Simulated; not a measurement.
Start from GaSb in the zinc blende structure (space group F-43m, No. 216; a = 6.213 Å). Axes: x, y, z lie along the cube axes.

Method: plane-wave PAW DFT at the PBE level (unnamed code 420 eV), scalar-relativistic without spin-orbit coupling.

Strains are applied to the cell and any free atomic positions relax.

One change was made to it. Results:

```json
[
 {"quantity": "energy relative to the base (free energy F)", "base": "0 meV/atom", "after": "+2.8 meV/atom"},
 {"quantity": "shortest interatomic distance", "base": "2.690 Å", "after": "2.679 Å"}
]
```

**Question.** Which of these changes matches the shifts?
A. tensor shear ε_xy = +0.86 %
B. tensor shear ε_xy = +2.00 %
C. tensor shear ε_xy = +0.29 %
D. tensor shear ε_xy = +1.43 %
E. tensor shear ε_xy = +0.57 %

**Answer.** D, tensor shear ε_xy = +1.43 %. For comparison, the energy relative to the base in the other runs: tensor shear ε_xy = +0.86 % gives +1.0 meV/atom; tensor shear ε_xy = +0.29 % gives +0.1 meV/atom; tensor shear ε_xy = +0.57 % gives +0.4 meV/atom; tensor shear ε_xy = +2.00 % gives +5.5 meV/atom.

Stability against distortions was not tested. All final runs are without spin polarisation.
